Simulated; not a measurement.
rock-salt ScAs (0 0 1) on zinc-blende GaP (0 0 1) (film strained to the substrate, faces as cut)

A periodic stack without vacuum, rock-salt ScAs (0 0 1) on zinc-blende GaP (0 0 1) (film strained to the substrate, faces as cut): substrate slab Ga6P5, film As4Sc4, surface cells [[1, 0], [1, 1]] and [[1, 0], [1, 1]], film strained by +0.4 and +0.4 %, faces Ga/Ga and AsSc/AsSc as cut (like faces can put a slab off its formula).

The start was prepared with a machine-learned potential, and the result is one local minimum, with the in-plane cell held and forces under 0.04 eV/Å; the film can end far from its bulk form.

Values marked by level come from PBE (plane waves to 420 eV, PAW); r2SCAN (plane waves to 500 eV, PAW). Geometries and values that name no level are of the first. Spin–orbit coupling is left out; the runs are not spin-polarised; PBE gaps are too small against experiment. Its k-point mesh 8×8×1, Fermi–Dirac width 0.05 eV.

- interface area = 15.2 Å²
- period = 26.55 Å
- gaps between the outermost planes at the two interfaces = 1.90 and 2.36 Å
- Ga–Sc contacts across the interfaces within 1.22 times the sum of covalent radii = 3, mean 2.94 Å
- As–Ga contacts across the interfaces within 1.22 times the sum of covalent radii = 3, mean 2.77 Å
- hole barrier (PBE, at the middle of a substrate layer that carries a field) = 0.80 eV
- electron barrier (PBE, at the middle of a substrate layer that carries a field) = 0.77 eV
- hole barrier (r2SCAN on the PBE geometry, at the middle of a substrate layer that carries a field) = 0.97 eV
- electron barrier (r2SCAN on the PBE geometry, at the middle of a substrate layer that carries a field) = 0.93 eV
- slope of the mean potential energy in the substrate = -9.6 MV/cm × e

```
CELL_PARAMETERS angstrom
      3.89415     0.00001    -0.02495
      0.00001     3.89422     0.00305
     -0.49833     0.34571    26.55056
ATOMIC_POSITIONS crystal
  Ga 0.98693 0.88172 0.14866
  Ga 0.45841 0.51180 0.04436
  Ga 0.02236 0.86490 0.35618
  Ga 0.50451 0.37513 0.25243
  Ga 0.05603 0.84265 0.56485
  Ga 0.54003 0.35432 0.45987
  P  0.97272 0.38805 0.09679
  P  0.01350 0.36963 0.30521
  P  0.49583 0.88055 0.20141
  P  0.04889 0.34868 0.51295
  P  0.53121 0.85925 0.40901
  As 0.08010 0.32091 0.74710
  As 0.56548 0.83047 0.63633
  As 0.09690 0.29179 0.95540
  As 0.59719 0.81127 0.84683
  Sc 0.58015 0.82168 0.74449
  Sc 0.06737 0.32867 0.64956
  Sc 0.59313 0.79550 0.94699
  Sc 0.09990 0.31236 0.84945
```
